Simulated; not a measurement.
# The (11-20) surface of alpha Ga2O3 (a metastable polymorph) in its 1x1 cell (cut with top plane 4 Ga, bottom plane 4 Ga), relaxed from an ideal cut (the real face may reconstruct), outermost plane spacing 0.77 Å in the ideal cut (one of several cuts of this face), with 4 Ga a cell over the bulk's ratio (in the relaxation like top atoms buckled by 0.4 Å)

The numbers are results of PBE (plane waves to 420 eV, PAW), not measurements.

Set-up: 54 atoms, Ga24O30, 12.6 Å thick at the start; mesh 5x4x1; 0.025 eV smearing; dipole correction on; all atoms relaxed; held to the start's symmetry, so lower structures may exist; no spin, no spin-orbit, no U.

- ionisation potential (bulk valence edge below the top vacuum level) = 6.77 eV
- electron affinity (the ionisation potential less the bulk band gap) = 4.37 eV
- gap of the slab on its k-mesh = 0.88 eV
- highest filled level below the top vacuum level = 4.67 eV
- energy released by relaxation = 1.27 eV
- cost = very roughly 90 core-minutes
